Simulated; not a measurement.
A structure of (Ti,Mo)Si2 alloy cell Mo7TiSi16 (TiSi2 (C54) type start) off equilibrium:

```yaml
crystal:
  lattice:
    - [-4.68550, 4.04896, -4.34493]
    - [4.68550, 4.04896, 4.34493]
    - [4.68550, 4.04896, -4.34493]
  atoms:
    - { symbol: Mo, position: [0.76102, 0.00439, 0.25265] }
    - { symbol: Mo, position: [0.00704, 0.51367, 0.49735] }
    - { symbol: Mo, position: [0.24296, 0.99561, 0.74337] }
    - { symbol: Mo, position: [0.48898, 0.48633, 0.00663] }
    - { symbol: Mo, position: [0.87429, 0.50000, 0.12571] }
    - { symbol: Ti, position: [0.12500, 0.00000, 0.37500] }
    - { symbol: Mo, position: [0.37571, 0.50000, 0.62429] }
    - { symbol: Mo, position: [0.62500, 0.00000, 0.87500] }
    - { symbol: Si, position: [0.08610, 0.34086, 0.25345] }
    - { symbol: Si, position: [0.34431, 0.83955, 0.49655] }
    - { symbol: Si, position: [0.60108, 0.34912, 0.74794] }
    - { symbol: Si, position: [0.84707, 0.84902, 0.00206] }
    - { symbol: Si, position: [0.40293, 0.65088, 0.24805] }
    - { symbol: Si, position: [0.64892, 0.15098, 0.50195] }
    - { symbol: Si, position: [0.90568, 0.65914, 0.75476] }
    - { symbol: Si, position: [0.16390, 0.16045, 0.99524] }
    - { symbol: Si, position: [0.77806, 0.65306, 0.37500] }
    - { symbol: Si, position: [0.02805, 0.16210, 0.62421] }
    - { symbol: Si, position: [0.28086, 0.65586, 0.87500] }
    - { symbol: Si, position: [0.53631, 0.15226, 0.12579] }
    - { symbol: Si, position: [0.47194, 0.34694, 0.37500] }
    - { symbol: Si, position: [0.71369, 0.83790, 0.63405] }
    - { symbol: Si, position: [0.96914, 0.34414, 0.87500] }
    - { symbol: Si, position: [0.22195, 0.84774, 0.11595] }
```

The numbers are results of PBE (plane waves to 420 eV, PAW), not measurements. No spin–orbit coupling; the runs are not spin-polarised. Its k-point mesh 5×5×5, Fermi–Dirac width 0.05 eV.

Question: What forces act on the atoms (eV/Å, in the order given), and what is the pressure?

Answer: 
| atom | Fx | Fy | Fz |
|---|---|---|---|
| Mo1 | -0.270 | -0.432 | -0.017 |
| Mo2 | 0.270 | -0.432 | 0.017 |
| Mo3 | -0.270 | 0.432 | 0.017 |
| Mo4 | 0.270 | 0.432 | -0.017 |
| Mo5 | 0.222 | 0.000 | 0.000 |
| Ti6 | 0.000 | 0.000 | 0.000 |
| Mo7 | -0.222 | 0.000 | 0.000 |
| Mo8 | 0.000 | 0.000 | 0.000 |
| Si9 | -0.157 | -0.421 | -0.308 |
| Si10 | 0.157 | -0.421 | 0.308 |
| Si11 | 0.099 | -0.567 | -0.093 |
| Si12 | -0.099 | -0.567 | 0.093 |
| Si13 | 0.099 | 0.567 | 0.093 |
| Si14 | -0.099 | 0.567 | -0.093 |
| Si15 | -0.157 | 0.421 | 0.308 |
| Si16 | 0.157 | 0.421 | -0.308 |
| Si17 | 0.000 | 0.588 | 0.000 |
| Si18 | -0.456 | 0.125 | -0.255 |
| Si19 | 0.000 | 0.632 | 0.000 |
| Si20 | 0.456 | 0.125 | 0.255 |
| Si21 | 0.000 | -0.588 | 0.000 |
| Si22 | -0.456 | -0.125 | 0.255 |
| Si23 | 0.000 | -0.632 | 0.000 |
| Si24 | 0.456 | -0.125 | -0.255 |

Pressure: -0.72 GPa.
